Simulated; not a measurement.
NH2 on the 1x1 (111) surface of fcc Al, one in a 2x2 cell: adsorption energies (eV for each) against NH3(g) − ½ H2(g) (plane waves, PAW). Structures relaxed with PBE; the other functionals are single points on them, with slab and gas at the same level. No dispersion, zero-point or thermal terms. Rows are starts at which the adsorbate stayed; left out, since it moved away, changed or didn't bind there, or the run didn't converge: hollow Al-Al-Al over Al at depth 2.3 Å; hollow Al-Al-Al over Al at depth 4.6 Å.

Model: 19-atom slab, 7.0 Å thick at the start under the adsorbate (thin: gaps and levels are the slab's own), 6x6x1 mesh, Fermi-Dirac 0.1 eV, dipole correction, 8 atoms held, the rest relaxed; each run with such symmetry as its start has; spin-polarised, no spin-orbit, no U, no dispersion correction.

```
site                         PBE   RPBE  r2SCAN
-------------------------  -----  -----  ------
top Al                     -0.08   0.03   -0.17
bridge Al-Al (span 2.9 Å)  -0.36  -0.18   -0.49
```

RPBE moves the energies by 0.14 eV on average against PBE and puts 'bridge Al-Al (span 2.9 Å)' lowest, as PBE does. r2SCAN moves the energies by -0.11 eV on average against PBE and puts 'bridge Al-Al (span 2.9 Å)' lowest, as PBE does.

The program is a code for electronic structure.
